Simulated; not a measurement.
Partial pair distribution functions of a relaxed model of amorphous Si$_{30}$N$_{40}$Mo, broadened by 0.06 Å; density 2.98 g/cm³. Calculation: PBE, scalar-relativistic without spin-orbit coupling (plane waves to 420 eV, PAW). The usual formal charges leave 6 electrons over, so the level spacing at the Fermi energy parts defect or band states and needn't be the band gap.

A CHGNet melt-quench gave the starting glass, which DFT then relaxed. N atoms were pushed apart under 1.9 Å during the dynamics, to hinder bonds among them. The hot cell started wider than the set density and was brought back towards it in steps. It is the lowest in DFT energy of 2 quenches. It is a model cell: composition and starting density were chosen by hand, and all elements were melted together. No dispersion term was used. Its density started from a set value of 3.09 and ended at 2.98 g/cm³. Cooling (nominally 380 K/ps over its main leg) ran many orders faster than in experiment, which tends to leave more defects and strain. Values belong to this one cell and scatter from quench to quench. Volume and shape were free in the relaxation. On a 2×2×2 Γ-centred mesh force components of up to 0.13 eV/Å stay, since the relaxation ran on the zone centre alone.

| r (Å) | g Si-N | g Si-Si | g N-N |
|---|---|---|---|
| 1.45 | 0.00 | 0.00 | 0.00 |
| 1.55 | 0.26 | 0.00 | 0.00 |
| 1.65 | 4.48 | 0.00 | 0.00 |
| 1.75 | 10.54 | 0.00 | 0.00 |
| 1.85 | 4.60 | 0.00 | 0.00 |
| 1.95 | 0.70 | 0.00 | 0.00 |
| 2.05 | 0.16 | 0.00 | 0.00 |
| 2.15 | 0.01 | 0.02 | 0.00 |
| 2.25 | 0.00 | 0.18 | 0.02 |
| 2.35 | 0.00 | 0.38 | 0.27 |
| 2.45 | 0.00 | 1.20 | 0.69 |
| 2.55 | 0.03 | 1.03 | 0.86 |
| 2.65 | 0.15 | 0.80 | 1.66 |
| 2.75 | 0.18 | 1.37 | 2.82 |
| 2.85 | 0.27 | 1.83 | 3.31 |
| 2.95 | 0.43 | 2.44 | 3.11 |
| 3.05 | 0.36 | 2.87 | 2.46 |
| 3.15 | 0.45 | 1.85 | 1.44 |
| 3.25 | 0.70 | 1.64 | 0.86 |
| 3.35 | 0.96 | 1.20 | 0.47 |
| 3.45 | 1.39 | 0.72 | 0.66 |
| 3.55 | 1.43 | 0.37 | 0.56 |
| 3.65 | 1.43 | 0.20 | 0.41 |
| 3.75 | 1.44 | 0.44 | 0.58 |
| 3.85 | 1.49 | 0.78 | 0.61 |
| 3.95 | 1.44 | 0.76 | 0.52 |
| 4.05 | 1.50 | 0.49 | 0.32 |
| 4.15 | 1.36 | 0.56 | 0.41 |
| 4.25 | 1.40 | 1.00 | 0.66 |
| 4.35 | 1.52 | 0.96 | 0.83 |
| 4.45 | 1.35 | 1.10 | 1.14 |
| 4.55 | 1.01 | 1.04 | 1.17 |
| 4.65 | 0.85 | 1.03 | 0.83 |

Within 2.14 Å each Si has 3.87 N neighbours on average.
